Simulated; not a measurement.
Input and output of a zone-centre phonon calculation for CdSe (F-43m, 2 atoms in the cell).

Computed with LDA (PW92), default PAW files made with PBE (plane waves).

```
CELL_PARAMETERS angstrom
      0.00000     3.04013     3.04013
      3.04013     0.00000     3.04013
      3.04013     3.04013     0.00000
ATOMIC_POSITIONS crystal
  Cd 0.00000 0.00000 0.00000
  Se 0.25000 0.25000 0.25000
```

Reference input (self-consistent single point, DFT, LDA (PW92), plane waves, default PAW files made with PBE): basis.ecutwfc = 420 eV; kpoints.mp_grid.grid = 7 7 7; hamiltonian.xc = lda; hamiltonian.pseudopotentials = {kind: paw} (the program's default PAW files); scf.occupations.method = fermi_dirac; scf.occupations.width = 0.01 eV. This run's input differs from it in these lines:

Input:
```diff
@@ -12,3 +12,3 @@
 kpoints:
-  mp_grid: { grid: [7, 7, 7] }
+  mp_grid: { grid: [12, 12, 12] }
 hamiltonian:
@@ -17,7 +17,8 @@
 scf:
-  occupations: { method: fermi_dirac, width: 0.01 }
-output:
-  forces: true
-  eigenvalues: true
-  stress: true
+  occupations: { method: fixed }
+phonons:
+  method: dfpt
+  qmesh: [1, 1, 1]
+  dielectric: true
+  rigid_motions: translations
```

Output, abridged:

```
SCF iter   1: F=—  HF=-13502.232761 eV  |F-HF|=—  |Δ(HF+E_count)|=         —  Δρ=7.22e-3  dr2=2.34e-2  ethr=1.77e-3  ⟨swp⟩=4.8  Hψ=22858  notcnv=0  defer=551
all-band conjugate gradients solve this SCF's bands
preconditioner: auto → none
SCF iter   2: F=—  HF=-13502.225900 eV  |F-HF|=—  |Δ(HF+E_count)|=   6.86e-3  Δρ=2.49e-3  dr2=1.53e-3  ethr=6.49e-5  ⟨swp⟩=2.0  Hψ=11210  notcnv=0  defer=550
   [... lines left out ...]
SCF iter   5: F=—  HF=-13502.225539 eV  |F-HF|=—  |Δ(HF+E_count)|=   1.65e-5  Δρ=2.56e-5  dr2=2.88e-7  ethr=1.32e-7  ⟨swp⟩=2.0  Hψ=8424  notcnv=0  defer=4
SCF iter   6: F=—  HF=-13502.225537 eV  |F-HF|=—  |Δ(HF+E_count)|=   1.14e-6  Δρ=6.07e-6  dr2=1.46e-8  ethr=7.99e-10  ⟨swp⟩=2.2  Hψ=9988  notcnv=0  defer=3
SCF iter   7: F=—  HF=-13502.225537 eV  |F-HF|=—  |Δ(HF+E_count)|=   3.34e-9  Δρ=8.05e-7  dr2=2.20e-10  ethr=4.06e-11  ⟨swp⟩=2.5  Hψ=10012  notcnv=0  defer=3
SCF iter   8: F=-13502.225537 eV  HF=-13502.225537 eV  |F-HF|=0.00e0  |Δ(HF+E_count)|=  8.37e-11  Δρ=1.17e-7  dr2=3.13e-12  ethr=1.00e-12  ⟨swp⟩=6.6  Hψ=31692  notcnv=0
SCF 1 converged in 8 iterations: F = -13502.225537 eV  dr2 = 3.13e-12
DFPT response loops at Γ: preconditioner auto → none (the input reference at scf.mixing.eps_inf says where Resta's filter doesn't serve); β = 0.50 …
── the response to a field inside a basis, on 14×14×14 k-points: an SCF that follows is theirs, and a resumed run solves both again ──
Crystal: 2 atoms, lattice volume = 56.196 Å³
Bands: 19, of which v1, the nominal top of the filled ones, is band 18 counted from 1 (17 counted from 0)
k-points: 280
Initial density: handed on by an earlier stage of this run
Initial wavefunctions: pseudopotential atomic-orbital guess (no wavefunctions were taken with the density)
Eigensolver: Dense (280 Hₖ)
   [... lines left out ...]
WARN: field response: ε∞ stands inside a basis, on 14×14×14 points …
Free energy (F): -13502.225537 eV
Fermi energy:    7.169157 eV
   [... lines left out ...]
  largest difference from the sums on the solved wave vectors: F 5.81e-1 eV, S 8.40e-4 and C_V 2.58e-4 eV/K
  zero-point energy: 0.043571 eV/cell   skipped modes (ω ≤ 0): 3   left out of the sums: 8.57e-5 of the cell's modes …
```

The run converged; its two SCFs (the ground state and the one for the field response) took 12 iterations in all. The zero-point energy in the log is interpolated from force constants of the zone centre alone, so it isn't converged with the q-mesh.

Summary of the result:
- Free energy E − TS (on the zero of these files): -13502.2255 eV
- Top of the valence band (on the code's own zero): 7.17 eV
- Gap on the k-point mesh: 0.33 eV
- Zone-centre frequencies (cm⁻¹; negative means imaginary): 0, 0, 0, 164, 164, 164
- ε∞ on the field response's 14×14×14 k-points, which may be far from converged in small-gap cells (xx, yy, zz): 8.96, 8.96, 8.96
- Born charges on the same 14×14×14 k-points (mean of the diagonal, e): Cd 2.26, Se -2.26

The starting cell has typed, rounded lattice constants, without a prior relaxation at this level. Its lattice was rescaled by up to half a per cent. The frequencies listed for the zone centre hold no LO-TO term.

Cost on one core of a shared machine: roughly 4 min.
